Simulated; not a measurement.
Input:

```
NaCl
1.0
    3.94681     0.00000     0.00000
    0.00000     3.94681     0.00000
    1.97340    -1.97340     2.87808
Na Cl
1 1
Direct
  0.00000   0.00000   0.00000
  0.50000   0.50000   0.00000
```

No spin polarisation.

Level of theory: plane-wave PAW DFT at the PBE level (unnamed code 420 eV), spin-orbit coupling left out. Settings: 10×10×10 k-points, 0.05 eV Fermi–Dirac smearing.

### Question
What mean in-plane stress (compression positive) does the calculation give?

### Answer
+1.2 GPa.

### Question
Predict the gap character.

### Answer
Direct at Γ.

The cells carry an imposed strain or load. Stability against distortions was not tested. The cell was made from NaCl in the rock salt structure (space group Fm-3m, No. 225) by this change: biaxial strain −2.00 %, plane normal [001], relaxed out of plane.
